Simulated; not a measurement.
# Zr_Pt (monolayer 1T PtS2 host)

These are PBE, PAW (plane waves to 420 eV) values and carry that method's errors. Cell and caveats: 48-site cell; 3×3×1 Γ-centred k-points; start: the Pt site; no spin–orbit coupling; finite-size errors of tenths of an eV.

Neighbours after relaxation, in Å: of the Zr atom: S 2.51, S 2.52, S 2.58, S 2.60, S 2.68, S 2.69, Pt 3.28.

Formation energies E_f are those of the neutral cell. Chemical conditions: Pt-richest allowed (Δμ(Pt) = -0.63 eV, Δμ(Zr) = -4.21 eV, bounded by PtS (P4_2/mmc), ZrS2 (P-3m1); only phases computed here count, gases as isolated molecules at 0 K); S-rich (Δμ(Pt) = -1.14 eV, Δμ(Zr) = -4.97 eV, bounded by ZrS3 (P2_1/m); only phases computed here count, gases as isolated molecules at 0 K). Reference phases: Pt: fcc Pt, Zr: hcp Zr.

```
charge         moment (μB)  largest move off a lattice site (Å)  E_f, Pt-richest allowed (eV)  E_f, S-rich (eV)
------  ------------------  -----------------------------------  ----------------------------  ----------------
0       not spin-polarised                                 0.34                          0.72              0.97
```

All states together cost about 70 core-minutes (a rough figure).
